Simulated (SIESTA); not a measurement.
SIESTA run on Sc (P-3m1, 2 atoms in the cell): self-consistent single point.

Level of theory: GGA PBE, numerical atomic orbitals DZP, PseudoDojo PBE standard norm-conserving potentials (rewritten from UPF to PSML) run with SIESTA.

```
CELL_PARAMETERS angstrom
      1.65996    -2.87514     0.00000
      1.65996     2.87514     0.00000
      0.00000     0.00000     5.28581
ATOMIC_POSITIONS crystal
  Sc 0.33333 0.66667 0.25946
  Sc 0.66667 0.33333 0.75000
```

Reference input (self-consistent single point, DFT, GGA PBE, numerical atomic orbitals DZP, PseudoDojo PBE standard norm-conserving potentials (rewritten from UPF to PSML)): XC.functional = GGA; XC.authors = PBE; potentials = PseudoDojo PBE standard; PAO.BasisSize = DZP; PAO.EnergyShift = 0.01 Ry; MeshCutoff = 400 Ry; kgrid.MonkhorstPack = 6 6 3; OccupationFunction = FD; ElectronicTemperature = 0.1 eV; MaxSCFIterations = 150; SCF.Mixer.Method = Pulay; SCF.Mixer.Weight = 0.2. This run's input differs from it in these lines:

```diff
@@ -38,3 +38,6 @@
 SCF.Mixer.History            6
-SCF.DM.Tolerance             1.0E-04
+SCF.DM.Converge              false
+SCF.H.Converge               false
+SCF.FreeE.Converge           true
+SCF.FreeE.Tolerance          1.0E-12 eV
 Diag.ParallelOverK           true
```

The program printed (abridged):

```
        iscf     Eharris(eV)        E_KS(eV)     FreeEng(eV)     dDmax    Ef(eV) dHmax(eV)
   scf:    1    -2622.950450    -2631.497908    -2631.614657  1.618876 -4.415380  4.235320
   scf:    2    -2632.484430    -2632.020819    -2632.148040  0.066961 -4.636922  2.636262
   scf:    3    -2632.502995    -2632.359846    -2632.496422  0.103769 -5.039789  0.130129
   scf:    4    -2632.361187    -2632.361052    -2632.497444  0.005878 -5.009103  0.064779
   scf:    5    -2632.360549    -2632.360960    -2632.497542  0.005592 -5.024627  0.050255
   [... 141 lines left out ...]
   scf:  147    -2632.361167    -2632.361167    -2632.497702  0.000000 -5.016600  0.000000
   scf:  148    -2632.361167    -2632.361167    -2632.497702  0.000000 -5.016600  0.000000
   scf:  149    -2632.361167    -2632.361167    -2632.497702  0.000000 -5.016600  0.000000
   scf:  150    -2632.361167    -2632.361167    -2632.497702  0.000000 -5.016600  0.000000
SCF_NOT_CONV: SCF did not converge in maximum number of steps (required).
SCF_NOT_CONV: SCF did not converge in maximum number of steps (required).
Geom step, scf iteration, dDmax, dHmax:    0   150      0.000000     0.000000
Geom step, scf iteration, dDmax, dHmax:    0   150      0.000000     0.000000

ABNORMAL_TERMINATION
ABNORMAL_TERMINATION
Stopping Program from Node:    0
Stopping Program from Node:    0
```

The run ended unconverged after 150 iterations. 

The starting cell has typed, rounded lattice constants, without a prior relaxation at this level. Its lattice was rescaled by up to half a per cent. One atom was moved a little off its site on purpose. Values carry the incompleteness of an atom-centred basis.

Cost on one core of a shared machine: roughly 3 min.
